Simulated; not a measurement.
## A computed series for Sr3Ru2O7: response to strain

Consider Sr$_{3}$Ru$_{2}$O$_{7}$ in its idealised tetragonal structure (space group I4/mmm, No. 139). The real crystal is orthorhombic, with RuO$_{6}$ octahedra rotated about the c axis; here symmetry keeps them unrotated, so they can't take up strain by rotating.

```
Sr3Ru2O7
1.0
   -1.92176     1.92176    10.33150
    1.92176    -1.92176    10.33150
    1.92176     1.92176   -10.33150
Sr Ru O
3 2 7
Direct
  0.50000   0.50000   0.00000
  0.68628   0.68628   0.00000
  0.31372   0.31372   0.00000
  0.09889   0.09889   0.00000
  0.90111   0.90111   0.00000
  0.90211   0.40211   0.50000
  0.09789   0.59789   0.50000
  0.40211   0.90211   0.50000
  0.59789   0.09789   0.50000
  0.80307   0.80307   0.00000
  0.19693   0.19693   0.00000
  0.00000   0.00000   0.00000
```

Cartesian axes are those of the cell as printed.

Strains are applied to the cell and any free atomic positions relax; under biaxial strain the out-of-plane vector relaxes too; under stress the whole cell relaxes.

Level of theory: PBEsol (plane waves to 420 eV, PAW, no SOC).

Notes on the quantities. energy relative to the base: free energy F; pressure: mean of the normal stresses, compression positive.

| case | energy relative to the base | pressure | volume per atom | space group |
|---|---|---|---|---|
| base | 0 meV/atom | 0.0 GPa | 12.72 Å³ | I4/mmm (No. 139) |
| biaxial strain −0.13 %, plane normal [001], relaxed out of plane | +0.1 meV/atom | 0.3 GPa | 12.70 Å³ | I4/mmm (No. 139) |
| biaxial strain +2.18 %, plane normal [001], relaxed out of plane | +12 meV/atom | -4.1 GPa | 13.05 Å³ | I4/mmm (No. 139) |
| uniaxial strain ε_zz = −5.22 % | +33 meV/atom | 10.0 GPa | 12.05 Å³ | I4/mmm (No. 139) |
| uniaxial stress, 0.5 GPa tension along x | +0.1 meV/atom | – | 12.73 Å³ | Immm (No. 71) |

Without a gap, meshes like the base's 14×14×14 leave anisotropic stresses uncertain by several tenths of a GPa, and small strain energies with them. Stability under load was not tested beyond the relaxation. No Hubbard U is applied, and correlation can decide whether such a compound is a metal. All final runs are without spin polarisation.

The program is a first-principles code.
